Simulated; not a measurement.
Band offset of SrTiO3/SrHfO3 (001) on SrTiO3 by the potential line-up, from a (001) superlattice of 5 unit cells of SrTiO3 and 4 of SrHfO3 (both in the cubic perovskite type), in-plane lattice that of SrTiO3; the cell holds Sr9O27Ti5Hf4 (SrHfO3 held in this type, which need not be the stable form; untilted and non-polar, as the cell's symmetry holds it, where a distortion can lie lower). Offsets are the edge of SrHfO3 less that of SrTiO3.

Methods: PBE (plane waves to 420 eV, PAW); HSE06 (plane waves to 420 eV, PAW). Geometries and values that name no level are of the first. Spin–orbit coupling is left out; the runs are not spin-polarised; PBE gaps are too small against experiment. Its k-point mesh 6×6×1, Fermi–Dirac width 0.01 eV. HSE06 ran on meshes of its own (5×5×5); its edges and gaps are taken over the mesh and over extra points off it, mostly where PBE has its edges.

```
quantity (eV)                                        SrTiO3  SrHfO3
---------------------------------------------------  ------  ------
valence edge over the bulk's mean potential (HSE06)   4.827   4.807
conduction edge over the same (HSE06)                 8.103  10.054
```

In the superlattice the mean electrostatic potential energy in SrHfO3 lies -0.133 eV against that in SrTiO3 (PBE).

Problem. Work out the offsets and the type of alignment.

Solution. Valence: 4.807 − (4.827) + (-0.133) = -0.15 eV. Conduction: 10.054 − (8.103) + (-0.133) = +1.82 eV. The junction is type I (straddling).
